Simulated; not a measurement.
GeTe under load (space group R3m), PBEsol with spin-orbit coupling, rigid bands. Condition of this run: biaxial stress xx = yy = -1 GPa (compression positive) (the target of the relaxation). Band gap 0.34 eV, N_c = 1.70e19 cm⁻³ and N_v = 1.58e19 cm⁻³ at 300 K, conductivity masses along x (a = (2.10, 1.21, 3.46) Å; b = (-2.10, 1.21, 3.46) Å; c = (0.00, -2.43, 3.46) Å) of 0.128 mₑ (electrons) and 0.150 mₑ (holes). Take k_BT = 0.02585 eV.

### Question
What thermal injection velocity √(2k_BT/πm) limits a ballistic channel along the direction named?

### Answer
1.50e7 cm/s for electrons and 1.39e7 cm/s for holes, a ratio of √(m_h/m_e) = 1.08, for dilute carriers.

### Question
Find the intrinsic carrier density and the intrinsic Fermi level.

### Answer
n_i = √(N_c N_v) exp(−E_g/2k_BT) = 1.64e19 × exp(−6.58) = 2.3e16 cm⁻³. The level lies (k_BT/2) ln(N_v/N_c) = -1 meV from mid-gap (positive towards the conduction band). Each 0.1 eV added to the gap lowers n_i by a factor of 6.9.

Rigid bands with the computed gap; masses take one relaxation time for all states.
